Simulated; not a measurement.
Input and output of a self-consistent single point for InSe (Cm, 4 atoms in the cell) (unnamed code).

Method of the run: PBEsol, default PAW files made with PBE (plane waves; the unnamed code).

The change in words: lattice scaled by 0.98; kpoints.mp_grid.grid: 6 6 4 → 11 11 9. Reference geometry:
```
CELL_PARAMETERS angstrom
      5.85553    -2.06492     0.00000
      5.85553     2.06492     0.00000
     -1.73185     0.00000     4.79521
ATOMIC_POSITIONS crystal
  In 0.11334 0.11334 0.96359
  In 0.88820 0.88820 0.04684
  Se 0.33907 0.33907 0.33104
  Se 0.66093 0.66093 0.66896
```

Reference input (self-consistent single point, DFT, PBEsol, plane waves, default PAW files made with PBE): basis.ecutwfc = 420 eV; kpoints.mp_grid.grid = 6 6 4; hamiltonian.xc = pbesol; hamiltonian.pseudopotentials = {kind: paw} (the program's default PAW files); scf.occupations.method = fixed. This run's input differs from it in these lines:

Unnamed-code input:
```diff
@@ -2,10 +2,10 @@
   lattice:
-    - [5.85552700, -2.06492300, 0.00000000]
-    - [5.85552700, 2.06492300, 0.00000000]
-    - [-1.73184800, 0.00000000, 4.79520900]
+    - [5.73841600, -2.02362500, 0.00000000]
+    - [5.73841600, 2.02362500, 0.00000000]
+    - [-1.69721100, 0.00000000, 4.69930500]
   atoms:
-    - { symbol: In, position_ang: [-0.34143194, -0.00000000, 4.62060105] }
-    - { symbol: In, position_ang: [10.32063840, -0.00000000, 0.22460759] }
-    - { symbol: Se, position_ang: [3.39755612, -0.00000000, 1.58740599] }
-    - { symbol: Se, position_ang: [6.58164988, 0.00000000, 3.20780301] }
+    - { symbol: In, position_ang: [-0.33460336, -0.00000000, 4.52818921] }
+    - { symbol: In, position_ang: [10.11422482, -0.00000000, 0.22011545] }
+    - { symbol: Se, position_ang: [3.32960470, 0.00000000, 1.55565793] }
+    - { symbol: Se, position_ang: [6.45001630, 0.00000000, 3.14364707] }
 basis:
@@ -13,3 +13,3 @@
 kpoints:
-  mp_grid: { grid: [6, 6, 4] }
+  mp_grid: { grid: [11, 11, 9] }
 hamiltonian:
```

Log, with long lists cut:

```
SCF iter   1: F=—  HF=-21901.066438 eV  |F-HF|=—  |Δ(HF+E_count)|=         —  Δρ=3.61e-3  dr2=1.91e-2  ethr=1.77e-3  ⟨swp⟩=5.0  Hψ=37276  notcnv=0  defer=1156
all-band conjugate gradients solve this SCF's bands
preconditioner: auto → Resta (q_TF=auto, 2.455 Å⁻¹)
SCF iter   2: F=—  HF=-21901.059240 eV  |F-HF|=—  |Δ(HF+E_count)|=   7.20e-3  Δρ=1.52e-3  dr2=2.74e-3  ethr=3.30e-5  ⟨swp⟩=3.0  Hψ=21942  notcnv=0  defer=1200
SCF iter   3: F=—  HF=-21901.058757 eV  |F-HF|=—  |Δ(HF+E_count)|=   4.82e-4  Δρ=4.16e-4  dr2=2.32e-4  ethr=4.72e-6  ⟨swp⟩=2.0  Hψ=16305  notcnv=0  defer=1200
SCF iter   4: F=—  HF=-21901.058799 eV  |F-HF|=—  |Δ(HF+E_count)|=   4.22e-5  Δρ=1.62e-4  dr2=3.47e-5  ethr=4.00e-7  ⟨swp⟩=2.0  Hψ=12045  notcnv=0  defer=1193
SCF iter   5: F=—  HF=-21901.058851 eV  |F-HF|=—  |Δ(HF+E_count)|=   5.17e-5  Δρ=3.23e-5  dr2=1.56e-6  ethr=5.99e-8  ⟨swp⟩=3.0  Hψ=18705  notcnv=0  defer=497
SCF iter   6: F=-21901.058852 eV  HF=-21901.058852 eV  |F-HF|=5.00e-8  |Δ(HF+E_count)|=   1.25e-6  Δρ=8.12e-6  dr2=9.20e-8  ethr=1.72e-10  ⟨swp⟩=8.9  Hψ=65056  notcnv=0
SCF 1 converged in 6 iterations: F = -21901.058852 eV  dr2 = 9.20e-8
Free energy (F): -21901.058852 eV
Internal energy: -21901.058852 eV  (E = F + TS)
E sigma→0 (E₀):  -21901.058852 eV
Fermi energy:    7.641878 eV
--- Forces (eV/Å), atoms counted from 1 ---
  atom   1  In    -0.14691988     0.00000000    -0.19856738
  atom   2  In     0.13307585     0.00000000    -0.08254892
  atom   3  Se     0.07402297     0.00000000     0.56337004
  atom   4  Se    -0.06018232     0.00000000    -0.28225003
--- Stress (GPa, compression-positive) ---
        1.595892       0.000000       0.453612
        0.000000       1.066774       0.000000
        0.453611       0.000000       1.025752
  P = ⅓ Tr σ = 1.2295 GPa (12.295 kbar)
  The stress holds the Pulay correction. Without it, at fixed plane waves, as pw.x and ABINIT print it: P = 1.1984 GPa
```

The run converged in 6 iterations. Against the reference run the free energy falls by 4.7 meV/atom, the pressure goes from -1.90 to 1.23 GPa, the largest force goes from 0.258 to 0.568 eV/Å and the gap on the mesh goes from 1.097 to 1.248 eV.

The starting cell comes from a database of computed structures (which also holds hypothetical and non-ambient phases and stackings), without a prior relaxation at this level. Its lattice was rescaled by up to half a per cent. One atom was moved a little off its site on purpose. For this run, on top of that: lattice scaled by 0.98. The unnamed code's pressure includes its estimate of the finite-basis (Pulay) stress. Another mesh or the band path of this cell gives a smaller gap, so this value is not converged in the mesh.

Cost on one core of a shared machine: roughly 50 s.
